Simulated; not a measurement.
A 33-atom cell of S interstitial in fcc Ag, charge 0, off equilibrium (a step of a relaxation). These are PBE, PAW (plane waves to 420 eV) values and carry that method's errors. 6×6×6 shifted k-points, no spin polarisation. The relaxation began from host sites. No random moves were made, so the site's symmetry is held. Other starts of this defect can end lower.

```
33
Lattice="8.297 0.000 0.000 0.000 8.297 0.000 0.000 0.000 8.297" Properties=species:S:1:pos:R:3 pbc="T T T"
Ag     0.000     0.000     0.000
Ag     0.000     2.074     2.074
Ag     2.074     0.000     2.074
Ag     2.074     2.074     0.000
Ag     0.000     0.000     4.148
Ag     0.000     2.074     6.223
Ag     2.074     0.000     6.223
Ag     2.074     2.074     4.148
Ag     0.000     4.148     0.000
Ag     0.000     6.223     2.074
Ag     2.074     4.148     2.074
Ag     2.074     6.223     0.000
Ag     0.000     4.148     4.148
Ag     0.000     6.223     6.223
Ag     2.074     4.148     6.223
Ag     2.074     6.223     4.148
Ag     4.148     0.000     0.000
Ag     4.148     2.074     2.074
Ag     6.223     0.000     2.074
Ag     6.223     2.074     0.000
Ag     4.148     0.000     4.148
Ag     4.148     2.074     6.223
Ag     6.223     0.000     6.223
Ag     6.223     2.074     4.148
Ag     4.148     4.148     0.000
Ag     4.148     6.223     2.074
Ag     6.223     4.148     2.074
Ag     6.223     6.223     0.000
Ag     4.148     4.148     4.148
Ag     4.148     6.223     6.223
Ag     6.223     4.148     6.223
Ag     6.223     6.223     4.148
S      4.148     4.148     2.074
```

Which atoms (counted from 1) feel the largest forces, and how much energy is released by the end of this relaxation?


| atom | Fx | Fy | Fz | size (eV/Å) |
|---|---|---|---|---|
| Ag11 | -5.96 | 0.00 | 0.00 | 5.96 |
| Ag26 | 0.00 | 5.96 | 0.00 | 5.96 |
| Ag27 | 5.96 | 0.00 | 0.00 | 5.96 |
| Ag29 | 0.00 | 0.00 | 5.96 | 5.96 |
| Ag25 | 0.00 | 0.00 | -5.96 | 5.96 |
| Ag18 | 0.00 | -5.96 | 0.00 | 5.96 |
Relaxation lowers the energy by 5.01 eV.
